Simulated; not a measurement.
A structure of Pd 3C slid on a slip plane off equilibrium:

```yaml
crystal:
  lattice:
    - [2.78810, 0.00000, 0.00000]
    - [-1.39405, 2.41457, 0.00000]
    - [0.00000, 0.80486, 20.48827]
  atoms:
    - { symbol: Pd, position: [0.00000, 0.00000, 0.00000] }
    - { symbol: Pd, position: [0.31481, 0.62963, 0.11111] }
    - { symbol: Pd, position: [0.62963, 0.25926, 0.22222] }
    - { symbol: Pd, position: [0.94444, 0.88889, 0.33333] }
    - { symbol: Pd, position: [0.25926, 0.51852, 0.44444] }
    - { symbol: Pd, position: [0.57407, 0.14815, 0.55556] }
    - { symbol: Pd, position: [0.88889, 0.77778, 0.66667] }
    - { symbol: Pd, position: [0.20370, 0.40741, 0.77778] }
    - { symbol: Pd, position: [0.51852, 0.03704, 0.88889] }
```

All values below come from PBE (plane waves to 420 eV, PAW). Scalar-relativistic, without spin–orbit coupling. Its k-point mesh 21×21×3, Fermi–Dirac width 0.05 eV.

Problem. What forces act on the atoms (eV/Å, in the order given)?

Solution. 
```csv
atom,Fx,Fy,Fz
Pd1,0.000,-0.093,0.297
Pd2,0.000,0.039,0.041
Pd3,0.000,-0.001,0.000
Pd4,0.000,-0.002,0.001
Pd5,0.000,0.000,0.000
Pd6,0.000,0.002,-0.001
Pd7,0.000,0.001,0.000
Pd8,0.000,-0.039,-0.041
Pd9,0.000,0.093,-0.297
```
